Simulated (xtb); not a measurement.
xtb 6.7.1, GFN2-xTB: Hf(Br)2(MeCp)2 (C[c-]1cccc1.C[c-]1cccc1.[Br][Hf+2][Br]), 29 atoms. The geometry is a generated start, not checked to be a minimum at this level.

- method = GFN2-xTB
- --acc = 1 (default)
- --etemp (K) = 300 (default)
- detailed input (--input) = none: ANC optimiser, Lindh (1995) Hessian, microcycle=20, maxdispl=1.0, hlow=0.01 (default)
- basis functions = 92
- valence electrons = 80

```xyz
29

Hf     0.9795     0.1781     0.6051
Br     3.3862     0.5666     1.2962
Br     0.1559     0.9991     2.8483
C     -1.9627    -1.8514    -0.4400
C     -0.5428    -1.8569     0.0544
C     -0.1482    -1.9298     1.4073
C      1.2577    -2.0821     1.4576
C      1.7383    -2.0934     0.1247
C      0.6257    -1.9518    -0.7358
H     -2.0066    -2.2012    -1.4709
H     -2.4202    -0.8603    -0.3947
H     -2.5702    -2.5184     0.1701
H     -0.8170    -1.9953     2.2554
H      1.8465    -2.2702     2.3486
H      2.7533    -2.3180    -0.1791
H      0.6505    -2.0648    -1.8102
C     -2.0355     1.9800     0.1697
C     -0.6326     1.8372    -0.3519
C     -0.1926     0.9180    -1.3378
C      1.1877     1.1767    -1.5978
C      1.5722     2.2708    -0.7922
C      0.4683     2.6578    -0.0157
H     -2.1881     2.9880     0.5500
H     -2.2485     1.2885     0.9908
H     -2.7590     1.8001    -0.6250
H     -0.8329     0.2998    -1.9524
H      1.7683     0.7589    -2.4098
H      2.5299     2.7702    -0.8217
H      0.4368     3.5037     0.6565
```

Charge 0 and multiplicity 1 are set for this test and not shown to be the ground state.

The structure is relaxed from this start with --opt LEVEL for the levels crude, sloppy, loose, lax, normal, tight, vtight, extreme, once each. Up to the end of the extreme run atoms move by at most 1.5 Å along an axis.

Q: Choose the cheapest level whose final energy lies within 5 meV of that of extreme.

A: normal: 67 cycles against 92, ending 0.51 meV above.

| level | cycles | energy above the extreme run (meV) | gradient norm (eV/Å) |
|---|---|---|---|
| crude | 1 | 65 | 0.15 |
| sloppy | 1 | 65 | 0.15 |
| loose | 1 | 65 | 0.15 |
| lax | 39 | 10.0 | 0.081 |
| normal | 67 | 0.51 | 0.016 |
| tight | 68 | 0.48 | 0.0079 |
| vtight | 92 | under 0.01 | 0.0018 |
| extreme | 92 | — | 0.0018 |
